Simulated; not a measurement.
## Response to strain in KTaO3

Base system: KTaO₃ in the cubic perovskite structure (space group Pm-3m, No. 221).

```
KTaO3
1.0
    3.98530     0.00000     0.00000
    0.00000     3.98530     0.00000
    0.00000     0.00000     3.98530
K Ta O
1 1 3
Direct
  0.00000   0.00000   0.00000
  0.50000   0.50000   0.50000
  0.50000   0.00000   0.50000
  0.00000   0.50000   0.50000
  0.50000   0.50000   0.00000
```

Cartesian axes are those of the cell as printed.

Strains are applied to the cell and any free atomic positions relax; under biaxial strain the out-of-plane vector relaxes too.

Level of theory: PBEsol, spin-orbit coupling left out.

```json
[
 {"biaxial strain, plane normal [111], relaxed out of plane (%)": "0", "out-of-plane strain (%)": "0.00"},
 {"biaxial strain, plane normal [111], relaxed out of plane (%)": "0.5", "out-of-plane strain (%)": "-0.40"},
 {"biaxial strain, plane normal [111], relaxed out of plane (%)": "1", "out-of-plane strain (%)": "?"},
 {"biaxial strain, plane normal [111], relaxed out of plane (%)": "1.5", "out-of-plane strain (%)": "-1.18"},
 {"biaxial strain, plane normal [111], relaxed out of plane (%)": "2", "out-of-plane strain (%)": "-1.55"},
 {"biaxial strain, plane normal [111], relaxed out of plane (%)": "2.5", "out-of-plane strain (%)": "-1.92"}
]
```

**Question.** Fit ε⊥ = −νε + γε² (strains in %) to the rows shown and predict the withheld row.

**Answer.** Least squares on the printed values gives ν = 0.81 (the biaxial Poisson response) and γ = 0.017 (largest residual 0.00 %); this predicts -0.79 %, and the run gives -0.80 %, in agreement.

No phonon test of stability was made.
